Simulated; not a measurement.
InAs: alloy series

Base system: InAs in the zinc blende structure (space group F-43m, No. 216; a = 6.0874 Å).

The other end (x = 1) is AgAs in the zinc blende structure (space group F-43m, No. 216; a hypothetical phase, not in the database extracts checked): 23.91 Å³/atom, gap zero; this end may not be an ambient phase.

Ag replaces a fraction x of In; each row is one arrangement (x, atoms in the cell, starting space group or random), fully relaxed.

The values are results of PBEsol (plane waves to 420 eV, PAW, no spin-orbit coupling), earlier PAW set, not measurements.

Candidates:
(a) x(Ag) = 0.667, 6 atoms, P3m1
(b) x(Ag) = 0.75, 8 atoms, Amm2
(c) x(Ag) = 0.75, 8 atoms, Pmm2

Base values:

The volume per atom is 28.20 Å³.

Q: Order them by volume per atom, highest first.

A: (a) x(Ag) = 0.667, 6 atoms, P3m1 (25.11 Å³), (b) x(Ag) = 0.75, 8 atoms, Amm2 (24.89 Å³), (c) x(Ag) = 0.75, 8 atoms, Pmm2 (22.76 Å³)

Cell (c) did not stay zinc blende: on relaxing, one edge shrank from 8.27 to 5.79 Å, another grew from 5.85 to 7.47 Å, and arsenic atoms paired up. Its low volume belongs to this rebuilt structure, not to a zinc blende alloy. These are small ordered cells, not random alloys; other orderings at the same x differ. Whether these cells are dynamically stable was not tested. All final runs are without spin polarisation. The zero or small gap of InAs can change with the level of theory.

The program is a code for electronic structure.
